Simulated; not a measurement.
PbI2 (R-3m, No. 166)

Computed with PBE0 (plane waves, PAW).

Settings: plane-wave cutoff 500 eV, 6×6×6 k mesh, gaussian smearing 0.02 eV, scalar-relativistic PAW data made under PBE.

Cell (relaxed with r²SCAN):

```cif
data_I6Pb3
_chemical_formula_sum 'Pb3 I6'
_space_group_name_H-M_alt 'R-3m :H'
_space_group_IT_number 166
_space_group_name_Hall '-R 3 2"'
_cell_length_a 4.62838
_cell_length_b 4.62838
_cell_length_c 22.05083
_cell_angle_alpha 90.000
_cell_angle_beta 90.000
_cell_angle_gamma 120.000
loop_
_atom_site_label
_atom_site_type_symbol
_atom_site_symmetry_multiplicity
_atom_site_Wyckoff_symbol
_atom_site_fract_x
_atom_site_fract_y
_atom_site_fract_z
_atom_site_occupancy
Pb1 Pb 3 a 0.00000 0.00000 0.00000 1
I1 I 6 c 0.00000 0.00000 0.24899 1
```
(The calculation used a cell of 3 atoms; values per cell refer to that cell.)

```
Item                           Result
--------  ---------------------------
band gap  3.76 eV (on the SCF k mesh)
```

Note: the cell comes from a level without a dispersion term, which matters for the spacing of layers, chains or molecules; cell and atoms aren't relaxed at this level (largest force component 0.07 eV/Å); the cell has widely spaced layers and the level no dispersion term, so their spacing and the moduli can rest on weak binding.

Spin–orbit coupling is not included; with these elements it can move the gap by several tenths of an eV or more.

The computed numbers hold no vibrational or temperature effects.

It cost very roughly 10 core-minutes of CPU time.
